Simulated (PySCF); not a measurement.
PySCF 2.14.0, B3LYP/def2-tzvp: Ba(F)(OMe) (C[O][Ba][F]), 7 atoms. The geometry is a generated start, not checked to be a minimum at this level.

| Item | Value |
|---|---|
| task | energy and gradient |
| method | b3lyp |
| basis | def2-tzvp |
| two-electron scheme | exact four-centre integrals |
| mf.init_guess | minao (default) |
| mf.DIIS | CDIIS (default) |
| mf.diis_space | 8 (default) |
| mf.grids.level | 3 (default) |
| effective core potentials | those of the basis set, past Kr |
| basis functions | 151 |
| grid points | 95816 |

```xyz
7

Ba    -1.1843     0.3546     2.1313
F     -2.3002     1.2816     0.6727
O      0.6178    -0.4980     0.7564
C      0.6804    -0.3104    -0.6006
H      0.7436     0.7523    -0.8836
H      1.6053    -0.8009    -0.9407
H     -0.1625    -0.7791    -1.1355
```

The reference run uses exact four-centre integrals. Each setting ran once; only counts and results are compared.

Settings tried, all else as in the reference:
- mol.max_memory = 200 MB, mf.direct_scf_tol = 1e-06, mf.conv_tol = 1e-06 Hartree
- mol.max_memory = 200 MB, mf.direct_scf_tol = 1e-07, mf.conv_tol = 1e-06 Hartree
- mol.max_memory = 200 MB, mf.direct_scf_tol = 1e-08, mf.conv_tol = 1e-06 Hartree

Which settings reproduce the reference to 1.0 meV/atom in energy, 10 meV/Å in forces (largest component)?

Within it: mol.max_memory = 200 MB, mf.direct_scf_tol = 1e-07, mf.conv_tol = 1e-06 Hartree; mol.max_memory = 200 MB, mf.direct_scf_tol = 1e-08, mf.conv_tol = 1e-06 Hartree. Outside: mol.max_memory = 200 MB, mf.direct_scf_tol = 1e-06, mf.conv_tol = 1e-06 Hartree.

```csv
setting,energy against the reference,difference in forces (largest component)
"mol.max_memory = 200 MB, mf.direct_scf_tol = 1e-07, mf.conv_tol = 1e-06 Hartree",+0.0021 meV/atom,2.5 meV/Å
"mol.max_memory = 200 MB, mf.direct_scf_tol = 1e-08, mf.conv_tol = 1e-06 Hartree",under 0.001 meV/atom,2.5 meV/Å
"mol.max_memory = 200 MB, mf.direct_scf_tol = 1e-06, mf.conv_tol = 1e-06 Hartree",+2.8 meV/atom,3.2 meV/Å
```

Total energies are compared; such shifts often cancel in part in energy differences. The small max_memory forces a direct SCF, where direct_scf_tol acts; the reference holds its integrals in memory. Also tried and not ranked: mol.max_memory = 200 MB, mf.direct_scf_tol = 1e-08 (ended without SCF convergence in 50 cycles); mol.max_memory = 200 MB, mf.direct_scf_tol = 1e-09 (ended without SCF convergence in 50 cycles); mol.max_memory = 200 MB, mf.direct_scf_tol = 1e-10 (same energy as a listed run); mol.max_memory = 200 MB, mf.direct_scf_tol = 1e-11 (same energy as a listed run); mol.max_memory = 200 MB, mf.direct_scf_tol = 1e-12 (same energy as a listed run); mol.max_memory = 200 MB (same energy as a listed run). The tolerance is a choice made for this comparison.
